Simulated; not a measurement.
C (lonsdaleite, hexagonal diamond, P6_3/mmc), PBE, rigid bands: Condition of this run: biaxial stress in the c plane of 22 GPa (compression positive) (the target of the relaxation). band gap 3.12 eV, N_c = 1.19e19 cm⁻³ and N_v = 2.06e19 cm⁻³ at 300 K, conductivity masses along y (a = (2.46, 0.00, 0.00) Å; b = (-1.23, 2.13, 0.00) Å; c = (0.00, 0.00, 4.16) Å) of 0.458 mₑ (electrons) and 0.462 mₑ (holes). Take k_BT = 0.02585 eV.

**Question.** What built-in voltage has an abrupt junction with N_A = 1e16 and N_D = 1e18 cm⁻³, all dopants ionised?

**Answer.** V_bi = E_g/e − (k_BT/e) ln(N_c N_v/(N_A N_D)) = 3.12 − 0.02585 × 10.11 = 2.86 V. It follows the computed gap one for one.

**Question.** What thermal injection velocity √(2k_BT/πm) limits a ballistic channel along the direction named?

**Answer.** 7.95e6 cm/s for electrons and 7.92e6 cm/s for holes, a ratio of √(m_h/m_e) = 1.00, for dilute carriers.

**Question.** A film of it is 2 nm thick, with its normal along the direction named. Estimate the confinement energies in an infinite well.

**Answer.** ħ²π²/(2m t²) = 0.376 eV·nm²/(m/mₑ × t²) gives 205 meV for electrons and 203 meV for holes, so the gap would widen to about 3.53 eV. Finite barriers and nonparabolic bands lower this, and with several valleys or bands the heaviest mass along the normal sets the lowest level, not this average.

Rigid, parabolic bands with the computed gap; masses take one relaxation time for all states. Spin-orbit coupling is left out. Geometry: cell and atoms relaxed with PBEsol.
